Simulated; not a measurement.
Zinc-blende GaN (strained to Imm2; not the stable wurtzite phase), PBE with spin-orbit coupling, rigid bands: Condition of this run: uniaxial stress along [110] of -28 GPa (compression positive) (the target of the relaxation). band gap 0.85 eV, N_c = 9.92e17 cm⁻³ and N_v = 1.22e19 cm⁻³ at 300 K, conductivity masses along x (a = (0.15, 2.44, 2.02) Å; b = (2.44, 0.15, 2.02) Å; c = (2.59, 2.59, 0.00) Å) of 0.135 mₑ (electrons) and 1.12 mₑ (holes). Take k_BT = 0.02585 eV.

Q: What thermal injection velocity √(2k_BT/πm) limits a ballistic channel along the direction named?

A: 1.46e7 cm/s for electrons and 5.08e6 cm/s for holes, a ratio of √(m_h/m_e) = 2.88, for dilute carriers.

Q: A film of it is 5 nm thick, with its normal along the direction named. Estimate the confinement energies in an infinite well.

A: ħ²π²/(2m t²) = 0.376 eV·nm²/(m/mₑ × t²) gives 111 meV for electrons and 13.4 meV for holes, so the gap would widen to about 0.97 eV. Finite barriers and nonparabolic bands lower this, and with several valleys or bands the heaviest mass along the normal sets the lowest level, not this average.

Q: What built-in voltage has an abrupt junction with N_A = 1e16 and N_D = 1e17 cm⁻³, all dopants ionised?

A: V_bi = E_g/e − (k_BT/e) ln(N_c N_v/(N_A N_D)) = 0.85 − 0.02585 × 9.40 = 0.61 V. It follows the computed gap one for one, and PBE underestimates the gap of GaN, so this voltage is too low as well.

Rigid, parabolic bands with the computed gap; masses take one relaxation time for all states. Geometry: cell and atoms relaxed with PBEsol.
